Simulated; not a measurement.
Subject: the energy of configuration A over configuration B. The value is E(A) − E(B).

Cell A: hexagonal diamond (lonsdaleite) in a cell of composition C48, 3.46 g/cm³, strained in plane, with a, b and their angle held at those of C (diamond, Fd-3m); spin state with PBE: run without spin, k-point mesh 10×10×1.
```
C
1.0
    2.52549     0.00000     0.00000
   -1.26275     2.18714     0.00000
    0.00000     0.00000    50.15700
C
48
Direct
  0.00000   0.00000   0.99999
  0.33333   0.66667   0.01043
  0.33333   0.66667   0.04165
  0.00000   0.00000   0.05210
  0.00000   0.00000   0.08332
  0.33333   0.66667   0.09376
  0.33333   0.66667   0.12499
  0.00000   0.00000   0.13543
  0.00000   0.00000   0.16665
  0.33333   0.66667   0.17710
  0.33333   0.66667   0.20832
  0.00000   0.00000   0.21876
  0.00000   0.00000   0.24999
  0.33333   0.66667   0.26043
  0.33333   0.66667   0.29165
  0.00000   0.00000   0.30210
  0.00000   0.00000   0.33332
  0.33333   0.66667   0.34376
  0.33333   0.66667   0.37499
  0.00000   0.00000   0.38543
  0.00000   0.00000   0.41665
  0.33333   0.66667   0.42710
  0.33333   0.66667   0.45832
  0.00000   0.00000   0.46876
  0.00000   0.00000   0.49999
  0.33333   0.66667   0.51043
  0.33333   0.66667   0.54165
  0.00000   0.00000   0.55210
  0.00000   0.00000   0.58332
  0.33333   0.66667   0.59376
  0.33333   0.66667   0.62499
  0.00000   0.00000   0.63543
  0.00000   0.00000   0.66665
  0.33333   0.66667   0.67710
  0.33333   0.66667   0.70832
  0.00000   0.00000   0.71876
  0.00000   0.00000   0.74999
  0.33333   0.66667   0.76043
  0.33333   0.66667   0.79165
  0.00000   0.00000   0.80210
  0.00000   0.00000   0.83332
  0.33333   0.66667   0.84376
  0.33333   0.66667   0.87499
  0.00000   0.00000   0.88543
  0.00000   0.00000   0.91665
  0.33333   0.66667   0.92710
  0.33333   0.66667   0.95832
  0.00000   0.00000   0.96876
```

Cell B: cubic diamond in a hexagonal cell of composition C48, 3.50 g/cm³, unstrained, at the lattice relaxed with PBE; spin state with PBE: run without spin, k-point mesh 10×10×1.
```
CELL_PARAMETERS angstrom
      2.52549     0.00000     0.00000
     -1.26275     2.18714     0.00000
      0.00000     0.00000    49.48933
ATOMIC_POSITIONS crystal
  C  0.00000 0.00000 0.00000
  C  0.33333 0.66667 0.01042
  C  0.33333 0.66667 0.04167
  C  0.66667 0.33333 0.05208
  C  0.66667 0.33333 0.08333
  C  0.00000 0.00000 0.09375
  C  0.00000 0.00000 0.12500
  C  0.33333 0.66667 0.13542
  C  0.33333 0.66667 0.16667
  C  0.66667 0.33333 0.17708
  C  0.66667 0.33333 0.20833
  C  0.00000 0.00000 0.21875
  C  0.00000 0.00000 0.25000
  C  0.33333 0.66667 0.26042
  C  0.33333 0.66667 0.29167
  C  0.66667 0.33333 0.30208
  C  0.66667 0.33333 0.33333
  C  0.00000 0.00000 0.34375
  C  0.00000 0.00000 0.37500
  C  0.33333 0.66667 0.38542
  C  0.33333 0.66667 0.41667
  C  0.66667 0.33333 0.42708
  C  0.66667 0.33333 0.45833
  C  0.00000 0.00000 0.46875
  C  0.00000 0.00000 0.50000
  C  0.33333 0.66667 0.51042
  C  0.33333 0.66667 0.54167
  C  0.66667 0.33333 0.55208
  C  0.66667 0.33333 0.58333
  C  0.00000 0.00000 0.59375
  C  0.00000 0.00000 0.62500
  C  0.33333 0.66667 0.63542
  C  0.33333 0.66667 0.66667
  C  0.66667 0.33333 0.67708
  C  0.66667 0.33333 0.70833
  C  0.00000 0.00000 0.71875
  C  0.00000 0.00000 0.75000
  C  0.33333 0.66667 0.76042
  C  0.33333 0.66667 0.79167
  C  0.66667 0.33333 0.80208
  C  0.66667 0.33333 0.83333
  C  0.00000 0.00000 0.84375
  C  0.00000 0.00000 0.87500
  C  0.33333 0.66667 0.88542
  C  0.33333 0.66667 0.91667
  C  0.66667 0.33333 0.92708
  C  0.66667 0.33333 0.95833
  C  0.00000 0.00000 0.96875
```

Computed with an electronic-structure code (plane waves, PAW), the program's default PAW set, cutoff 420 eV, 500 eV for r2SCAN. The structures are at rest with PBE, within the held lattices; other levels are single points on them. HSE06 runs on coarser k-point meshes, mended by the PBE difference between the two meshes. Neutral cells; Fermi-Dirac smearing of at most 0.05 eV in the solids, energies taken to zero width. The lattices are those relaxed with PBE or held as stated, so at other levels the solids can be strained, which adds to the spread. Larger cells are relaxed from a start prepared with the learned potential CHGNet, on a coarser mesh till forces fall under 0.03 eV/Å, which some starts already meet. A dispersion term (D3(BJ), or D4 for r2SCAN) was computed beside these levels and is taken off wherever the name lacks it. Static lattices, no vibrational contributions. The structures are the rest points that the relaxations reached, not proven lowest. Values are for these cell sizes. Cell A has symmetry P6₃/mmc and got no random move, so less symmetric positions, which may lie lower, weren't tried. Cell B has symmetry Fd-3m, the ideal diamond structure.

Task: What is the computed value (PBE)?

Result: 1.24 eV for A less B, so B lies lower.

Task: What do the other levels give, and how wide is the spread?

Result: 
| Level | value (eV) | less PBE |
|---|---|---|
| r2SCAN | 1.47 | 0.23 |
| HSE06 | 1.53 | 0.29 |

The levels span 0.29 eV, from PBE (1.24) to HSE06 (1.53).

The program is a quantum-chemistry and plane-wave code.
